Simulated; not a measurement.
SnSe (model structure, started from the MnP type, Pnma, No. 62, 8 atoms in the cell)

These are PBE-D3(BJ) (PAW) values and carry that method's errors.

Numerical settings: plane-wave cutoff 500 eV, 8×10×6 k mesh (along the axes of the cell as run), Fermi–Dirac smearing 0.05 eV, scalar-relativistic PAW data made under PBE.

Cell (relaxed at this level):

```
CELL_PARAMETERS angstrom
      8.22487     0.00000     0.00000
      0.00000     4.13880     0.00000
      0.00000     0.00000     6.12403
ATOMIC_POSITIONS crystal
  Sn 0.60340 0.25000 0.68634
  Sn 0.10340 0.25000 0.81366
  Sn 0.39660 0.75000 0.31366
  Sn 0.89660 0.75000 0.18634
  Se 0.66436 0.25000 0.13226
  Se 0.16436 0.25000 0.36774
  Se 0.33564 0.75000 0.86774
  Se 0.83564 0.75000 0.63226
```

For SnSe (model structure, started from the MnP type, Pnma, No. 62, 8 atoms in the cell), the band gap is zero (no gap).

Note: a distance lies near a switch of the dispersion term, which can move the cell.

Spin–orbit coupling is not included.

Computed values are for the static lattice.

It cost very roughly 18 core-minutes of CPU time.

A model structure was made by putting elements into a prototype or built by hand; this one is hypothetical. It shares its formula and space group with the known layered SnSe (GeS type), a semiconductor, but has a different cell and atomic arrangement, so its zero gap doesn't describe that phase.
